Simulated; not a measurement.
The reference is RbVN₂ (space group I-42d, No. 122; a = 5.738 Å, c = 8.173 Å; a cell from a computed database, its experimental status unchecked). Axes: x, y, z lie along a, b, c of the conventional cell.

Level of theory: DFT with PBEsol, PAW potentials and a 420 eV plane-wave cutoff, no SOC.

Modification: uniaxial strain ε_xx = −5.41 %, all other strain components held at zero; the atoms relax in the strained cell.

Question: Predict the stress tensor and what it implies for the stiffness.

Answer: Stress of the strained cell less that of the base (GPa, compression positive):
```
   7.57    0.00    0.00
   0.00    1.57    0.00
   0.00    0.00    2.97
```

Then −Δσ_ii/ε with ε = -0.0541 gives secant stiffness values (nonlinear terms included at this strain): C11 ≈ 140 GPa, C12 ≈ 29 GPa and C13 ≈ 55 GPa.

As a check, the harmonic strain energy −½ V₀ Δσ:ε is 21 meV/atom; the computed energy rise is 21 meV/atom.

Stability against distortions was not tested. Seeded moments were not kept for the base. All final runs are without spin polarisation.
